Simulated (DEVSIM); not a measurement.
System: abrupt In0.49Ga0.51P p-n junction, at 350 K.

| layer (left to right) | material | thickness (μm) | Nd (cm⁻³) | Na (cm⁻³) | τn (s) | τp (s) |
|---|---|---|---|---|---|---|
| 1 | In0.49Ga0.51P | 2.50 | - | 2.8e15 | 3.5e-10 | 3.5e-10 |
| 2 | In0.49Ga0.51P | 2.90 | 3.3e15 | - | 3.5e-10 | 3.5e-10 |

Left contact: ohmic. Right contact: ohmic. Voltage is applied to the left contact. Recombination: SRH at mid-gap, radiative, Auger. Mobility is constant in doping.

Constants are typed, rounded textbook-type inputs, not results; the design itself was drawn at random and stands for no fabricated device. Values at 300 K; Nc and Nv go as T^1.5, mobilities as T to minus their exponent, the gap by Varshni's rule with the affinity fixed.

```
parameter         In0.49Ga0.51P
----------------  -------------
gap (eV)                   1.89
affinity (eV)                 4
permittivity               11.8
Nc (cm⁻³)                  9e17
Nv (cm⁻³)                1.3e19
μn (cm²/Vs)                1500
μp (cm²/Vs)                  80
T exponent of μn           1.66
T exponent of μp              2
B (cm³/s)                 1e-10
Cn (cm⁶/s)                3e-30
Cp (cm⁶/s)                3e-30
Varshni α (eV/K)         0.0005
Varshni β (K)               250
```

Simulated with DEVSIM: 1D drift-diffusion, Boltzmann statistics, complete ionisation; no tunnelling, impact ionisation, image-force lowering or self-heating.

The doping Nd of layer 2 was swept, all else fixed.

| doping Nd of layer 2 (cm^-3) | potential step across the device at zero bias (V) | largest field in the device at zero bias (V/cm) | dark forward voltage at 1 A/cm² (V) |
|---|---|---|---|
| 9.9e13 | 1.326 | 6600 | 1.233 |
| 3.3e14 | 1.363 | 11000 | 1.236 |
| 9.9e14 | 1.396 | 17000 | 1.246 |
| 3.3e15 | 1.432 | (withheld) | 1.257 |
| 9.9e15 | 1.465 | 31000 | 1.261 |
| 3.3e16 | 1.501 | 34000 | 1.261 |
| 9.9e16 | 1.535 | 36000 | 1.261 |

Problem. Fill in the missing entries.

Solution. 
- 3.3e15, largest field in the device at zero bias (V/cm): 25000
